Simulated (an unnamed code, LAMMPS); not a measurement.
Crystalline Si sphere of radius 0.8 nm in amorphous Si, 1728 atoms. Cell 32.82 × 32.82 × 32.82 Å, Si1728, 1728 atoms. Prepared with modified Tersoff potential of Kumagai et al. (Si.tersoff.mod) (LAMMPS): the sphere held while the rest melts and cools at 10 K/ps, then all annealed 20 ps at 900 K and minimised. 

Basis: localised support functions (accuracy medium) on a full density matrix. k-points: zone centre alone; occupations: Fermi-Dirac, 0.030 eV; spin polarisation not allowed. Scalar-relativistic, no spin-orbit coupling.

The relaxation was stopped after a set number of steps, with force components up to 0.748 eV/Å left.

Problem. Estimate the energy, gap and bonding that PBE, support functions at accuracy medium on the grid of 420 eV run with the unnamed code returns for this input.

Solution. 
- energy over the perfect crystal(s), per atom: 0.193 eV/atom
- electronic character of the cell: no gap resolved at this smearing
- coordination (neighbours within 2.813 Å): 1.4 % 3-fold, 91.9 % 4-fold, 6.6 % 5-fold, 0.1 % 6-fold
- Si-Si bonds, mean ± spread: 2.393 ± 0.066 Å
- bond angles, mean ± spread: 108.6° ± 13.0°
- pressure: -0.42 GPa
